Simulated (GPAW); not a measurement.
GPAW is run on ZnCu₂GeS₄ (I-4, 8 atoms in the cell), and the run fails. The aim is a self-consistent single point with DFT LDA (Perdew-Wang 92), plane waves, GPAW PAW datasets LDA (gpaw-data 1.0.1).

Input as run:

```python
from ase import Atoms
from ase.units import GPa
from gpaw import GPAW

atoms = Atoms(['Cu', 'Cu', 'Zn', 'Ge', 'S', 'S', 'S', 'S', 'Cu'],
              cell=[[-2.615771, 2.615771, 5.239737],
                    [2.615771, -2.615771, 5.239737],
                    [2.615771, 2.615771, -5.239737]],
              positions=[[0.000000, 0.000000, 0.000000],
                         [0.000000, 2.615771, 2.619868],
                         [2.615771, 0.000000, 2.619868],
                         [0.000000, 0.000000, 5.239737],
                         [1.339275, 1.344506, 3.898364],
                         [1.276496, 1.271265, -1.341373],
                         [1.344506, -1.339275, 6.581110],
                         [1.271265, 3.955046, 1.341373],
                         [0.011944, 0.044902, 0.018465]],
              pbc=True)

calc = GPAW(mode={'name': 'pw', 'ecut': 800},
            xc='LDA',
            kpts={'size': (4, 4, 4), 'gamma': True},
            occupations={'name': 'fermi-dirac', 'width': 0.05},
            nbands=-8,
            convergence={'density': 1e-05, 'energy': 1e-05, 'bands': -6},
            symmetry={'symmorphic': False, 'tolerance': 0.0005},
            maxiter=100,
            txt='-')

atoms.calc = calc

energy = atoms.get_potential_energy()
print('Energy (eV):', round(energy, 6))
forces = atoms.get_forces()
print('Forces (eV/Ang):')
print(forces.round(5))
stress = atoms.get_stress()
print('Stress (GPa, Voigt):', (stress / GPa).round(4))
```

Log, with long lists cut:

```
Input parameters:
  convergence: {bands: -6,
                density: 1e-05,
                energy: 1e-05}
  kpts: {gamma: True,
         size: (4, 4, 4)}
  maxiter: 100
  mode: {ecut: 800,
         name: pw}
  nbands: -8
  occupations: {name: fermi-dirac,
                width: 0.05}
  symmetry: {symmorphic: False,
             tolerance: 0.0005}

   [... lines left out ...]
 Maximum number of scf [iter]ations: 100

Symmetries present (total): 1
Symmetries with fractional translations: 0
64 k-points: 4 x 4 x 4 Monkhorst-Pack grid + [1/8,1/8,1/8]
36 k-points in the irreducible part of the Brillouin zone
       k-points in crystal coordinates                weights
   0:     0.00000000    0.00000000    0.00000000          1/64
   1:     0.00000000    0.00000000    0.25000000          2/64
   2:     0.00000000    0.00000000    0.50000000          1/64
   3:     0.00000000    0.25000000   -0.25000000          2/64
   4:     0.00000000    0.25000000    0.00000000          2/64
   5:     0.00000000    0.25000000    0.25000000          2/64
   6:     0.00000000    0.25000000    0.50000000          2/64
   7:     0.00000000    0.50000000    0.00000000          1/64
   8:     0.00000000    0.50000000    0.25000000          2/64
   9:     0.00000000    0.50000000    0.50000000          1/64
          ...
  35:     0.50000000    0.50000000    0.50000000          1/64

Wave functions: Plane wave expansion
  Cutoff energy: 800.000 eV
  Number of coefficients (min, max): 7264, 7390
  Pulay-stress correction: 0.000000 eV/Ang^3 (de/decut=0.000000)

Occupation numbers: Fermi-Dirac:
  width: 0.0500  # eV

Eigensolver

Densities:
  Coarse grid: 42*42*42 grid
  Fine grid: 84*84*84 grid
  Total Charge: 0.000000

Density mixing:
  Method: separate
  Backend: pulay
  Linear mixing parameter: 0.05
  old densities: 5
  Damping of long wavelength oscillations: 50

Hamiltonian:
  XC and Coulomb potentials evaluated on a 84*84*84 grid
  External potential:
    NoExternalPotential

Number of atoms: 9
Number of atomic orbitals: 56
Number of bands in calculation: 44
Number of valence electrons: 73
Bands to converge: 38

Density initialized from atomic densities
Traceback (most recent call last):
   [... frames left out ...]
numpy.linalg.LinAlgError: The leading minor of order 53 of B is not positive definite. The factorization of B could not be completed and no eigenvalues or eigenvectors were computed.
```

Problem. From the messages shown, name the fault and mend the input.

Solution. The fault is one atom entered twice; here the program stops on it instead of giving results. To fix it, remove the duplicate atom. The program stopped with an error.

An input that runs soundly differs in these lines (removing the ninth atom, a second Cu almost on top of the first, is what mends the fault; the band settings also differ, but did not cause the stop):
```diff
-atoms = Atoms(['Cu', 'Cu', 'Zn', 'Ge', 'S', 'S', 'S', 'S', 'Cu'],
+atoms = Atoms(['Cu', 'Cu', 'Zn', 'Ge', 'S', 'S', 'S', 'S'],
-                         [1.271265, 3.955046, 1.341373],
-                         [0.011944, 0.044902, 0.018465]],
+                         [1.271265, 3.955046, 1.341373]],
-            nbands=-8,
-            convergence={'density': 1e-05, 'energy': 1e-05, 'bands': -6},
+            nbands=-16,
+            convergence={'density': 1e-05, 'energy': 1e-05},
```

With that input, the run converged in 30 iterations: free energy E − TS (from the program's reference atoms) -39.1486 eV; pressure -1.54 GPa; largest force (vector length) 0.821 eV/Å (DFT LDA (Perdew-Wang 92), plane waves, GPAW PAW datasets LDA (gpaw-data 1.0.1)).

On the sound input: the starting cell was generated: these elements placed on a structure prototype, without a prior relaxation; it need not be a known phase or ordering of this composition. Its lattice was rescaled by a random factor within 2.5 % of one. Spin polarisation is off.
